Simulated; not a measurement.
The reference is AlCo in the CsCl type structure (space group Pm-3m, No. 221; a = 2.8239 Å; weakly magnetic (sensitive to the mesh)). Axes: x, y, z lie along the cube axes.

Structures relaxed with r2SCAN/PAW, scalar-relativistic without spin-orbit coupling.

Base:

Simulated powder pattern, Cu Kα, λ = 1.54184 Å (kinematic, ideal powder, no thermal factors, no anomalous dispersion; the 14 strongest lines at most, above 2 %, up to 2θ = 90°):

```tsv
2θ (°)	I/Imax (%)	hkl
31.69	22	(100)
45.42	100	(110)
56.44	5.0	(111)
66.19	15	(200)
75.24	5.5	(210)
83.94	29	(211)
```

After one change:

Simulated powder pattern, Cu Kα, λ = 1.54184 Å (kinematic, ideal powder, no thermal factors, no anomalous dispersion; the 14 strongest lines at most, above 2 %, up to 2θ = 90°):

```json
[
 {"2θ (°)": "31.37", "I/Imax (%)": "42"},
 {"2θ (°)": "44.55", "I/Imax (%)": "100"},
 {"2θ (°)": "45.37", "I/Imax (%)": "95"},
 {"2θ (°)": "55.50", "I/Imax (%)": "7.4"},
 {"2θ (°)": "56.89", "I/Imax (%)": "2.3"},
 {"2θ (°)": "65.47", "I/Imax (%)": "29"},
 {"2θ (°)": "73.80", "I/Imax (%)": "5.5"},
 {"2θ (°)": "74.99", "I/Imax (%)": "5.2"},
 {"2θ (°)": "82.08", "I/Imax (%)": "15"},
 {"2θ (°)": "82.66", "I/Imax (%)": "29"},
 {"2θ (°)": "84.40", "I/Imax (%)": "14"}
]
```

Question: Which of these changes matches the shifts?
A. isotropic strain +1.41 %
B. biaxial strain +1.85 %, plane normal [111], relaxed out of plane
C. isotropic strain −0.98 %
D. biaxial strain +1.72 %, plane normal [111], relaxed out of plane

Answer: B, biaxial strain +1.85 %, plane normal [111], relaxed out of plane. Its volume per atom is 11.60 Å³ against 11.26 Å³, and its space group is R-3m (No. 166).

The magnetic state is the one reached from the starting moments; the real material's order can differ, and small cells can't hold many antiferromagnetic ones. Stability against distortions was not tested. Seeded moments were not kept for the base and isotropic strain −0.98 %.
